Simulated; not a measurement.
Step 2 of the relaxation of Ag interstitial in orthorhombic CsPbBr3, charge +1: positions (Å) and forces (eV/Å). Computed with PBE, PAW (plane waves to 420 eV). 1×2×1 shifted k-points, no spin polarisation. The relaxation began from host sites, with small random moves. Other starts of this defect can end lower.

```
81
Lattice="17.0620 0.0000 0.0000 0.0000 11.8935 0.0000 0.0000 0.0000 16.5253" Properties=species:S:1:pos:R:3:forces:R:3 pbc="T T T"
Cs     0.4919     2.9659     8.1386   -0.0458   -0.0131   -0.0122
Cs     3.6033     8.9391     3.8811   -0.1511    0.0812   -0.1764
Cs     4.7328     2.9496     4.2279   -0.0609   -0.0146   -0.0171
Cs     8.0366     8.9305     0.0881   -0.0165    0.0252   -0.0302
Pb    -0.0088     0.0099     4.1223   -0.0346    0.0030    0.0011
Pb    -0.0123     5.9448     4.1203   -0.0251   -0.0052    0.0180
Pb     4.2557     0.0056    -0.0094   -0.0020    0.0129    0.0009
Pb     4.2562     5.9487    -0.0090   -0.0320   -0.0272   -0.0423
Br     0.0747     8.9241     4.7094   -0.0163   -0.0001    0.0037
Br     1.7362     6.3907     1.6647    0.0200    0.0091   -0.0040
Br     1.7314    11.4625     1.6543    0.0091   -0.0122    0.0055
Br     2.5296     0.4374     5.8061    0.0179   -0.0058    0.0148
Br     2.5393     5.5234     5.8055    0.0204    0.0061    0.0161
Br     4.1617     2.9801     0.5789    0.0093   -0.0078   -0.0010
Br     4.4895     8.8998     7.5392    0.2012   -0.0974   -0.2616
Br     6.0321     6.3895     2.5286   -0.0236    0.0775    0.0827
Br     6.0181    11.4193     2.4768    0.0065    0.0001    0.0203
Br     6.7945     0.4414     6.5976    0.0017    0.0176    0.0053
Br     6.7382     5.4486     6.5786   -0.0003   -0.0720   -0.0063
Br     8.3975     2.9876     3.5023    0.0007    0.0033   -0.0386
Cs     0.5003     2.9716    16.3883    0.0000   -0.0120    0.0100
Cs     3.7539     8.9268    12.2961    0.0065    0.0134    0.0470
Cs     4.7642     2.9763    12.5342    0.0026   -0.0097    0.0386
Cs     8.1396     8.9739     8.6101    0.1259    0.0942    0.2386
Pb    -0.0021    -0.0026    12.3896   -0.0151    0.0178    0.0351
Pb    -0.0164     5.9489    12.4154   -0.0524   -0.0146    0.0446
Pb     4.2670     0.0510     8.2676   -0.0099    0.0565    0.0027
Pb     4.1628     5.9200     8.3399   -0.0457   -0.1017    0.0467
Br     0.1055     8.9201    12.9757   -0.0014   -0.0011   -0.0092
Br     1.7189     6.4261     9.9450    0.0740    0.0181   -0.0798
Br     1.7574    11.4282     9.9151    0.0430   -0.0229   -0.0319
Br     2.5183     0.4527    14.0723    0.0029   -0.0080   -0.0091
Br     2.5211     5.4925    14.0828    0.0248    0.0150    0.0200
Br     4.1605     2.9693     8.8640   -0.0017    0.0247   -0.0056
Br     4.3706     8.9159    15.9663   -0.0003    0.0101    0.0128
Br     5.9927     6.4026    10.7138   -0.0127    0.0196   -0.0281
Br     5.9949    11.4480    10.7259   -0.0053   -0.0187   -0.0311
Br     6.7747     0.4566    14.8526    0.0103   -0.0070    0.0001
Br     6.7814     5.5046    14.8635    0.0035    0.0040    0.0122
Br     8.4129     2.9725    11.8064   -0.0029    0.0094    0.0050
Cs     9.0702     2.9457     8.1507    0.0339   -0.0115    0.0390
Cs    12.3446     8.9112     3.9942    0.0447    0.0176    0.0072
Cs    13.3137     2.9624     4.2567    0.0178   -0.0065    0.0051
Cs    16.5537     8.9175     0.1192    0.0003    0.0145   -0.0001
Pb     8.5328     0.0963     4.1079    0.0030   -0.0771   -0.0082
Pb     8.6141     5.8709     4.0079    0.1579   -0.0385   -0.0031
Pb    12.8007     0.0004    -0.0050    0.0335    0.0009   -0.0182
Pb    12.8212     5.9373    -0.0213    0.0636   -0.0073   -0.0482
Br     8.5932     8.9260     4.7634   -0.0281    0.0338   -0.0110
Br    10.2848     6.4193     1.6450   -0.0841    0.0089    0.0624
Br    10.2715    11.4291     1.6896   -0.0263   -0.0114    0.0333
Br    11.0411     0.4331     5.7843   -0.0201    0.0036   -0.0025
Br    11.0616     5.4934     5.7942   -0.0609   -0.0005   -0.0474
Br    12.6919     2.9765     0.5779   -0.0137   -0.0013    0.0023
Br    12.8735     8.9147     7.6747   -0.0088    0.0074    0.0057
Br    14.5470     6.3884     2.4518   -0.0009   -0.0028    0.0039
Br    14.5435    11.4425     2.4634    0.0016    0.0062   -0.0001
Br    15.3174     0.4607     6.5856   -0.0039   -0.0062    0.0063
Br    15.3207     5.5026     6.5942   -0.0016    0.0008    0.0045
Br    16.9649     2.9797     3.5547    0.0091   -0.0027    0.0011
Cs     9.0366     2.9616    16.3624    0.0102   -0.0106   -0.0579
Cs    12.3028     8.9167    12.2714    0.0085    0.0069    0.0073
Cs    13.3095     2.9709    12.5258   -0.0106   -0.0102   -0.0051
Cs    16.5186     8.9209     8.3905   -0.0275    0.0187   -0.0061
Pb     8.5287     0.0157    12.4076    0.0203    0.0215    0.0272
Pb     8.5339     5.9502    12.4065    0.0211   -0.0379    0.0122
Pb    12.8133     0.0081     8.2668    0.0307   -0.0070   -0.0033
Pb    12.8114     5.9449     8.2644    0.0270   -0.0023    0.0191
Br     8.6291     8.9181    12.9519   -0.0040    0.0083   -0.0277
Br    10.2829     6.3826     9.9419   -0.0029   -0.0192   -0.0019
Br    10.3122    11.4740     9.9603   -0.0044    0.0242    0.0102
Br    11.0467     0.4489    14.0653   -0.0167    0.0000    0.0048
Br    11.0530     5.5003    14.0539   -0.0160    0.0013    0.0041
Br    12.6998     2.9691     8.8462   -0.0004    0.0065   -0.0111
Br    12.8964     8.9176    15.9475   -0.0074   -0.0029    0.0138
Br    14.5499     6.3963    10.7292    0.0045   -0.0006   -0.0042
Br    14.5444    11.4494    10.7268   -0.0039   -0.0050   -0.0198
Br    15.3155     0.4503    14.8560   -0.0052   -0.0096   -0.0124
Br    15.3190     5.4941    14.8617   -0.0044    0.0030   -0.0002
Br    16.9649     2.9788    11.8152    0.0112   -0.0015    0.0013
Ag     6.4160     7.9658     5.8040   -0.1719    0.0212    0.1205
```

The cell's energy here lies 0.23 eV above the relaxed end, reached after 11 steps.
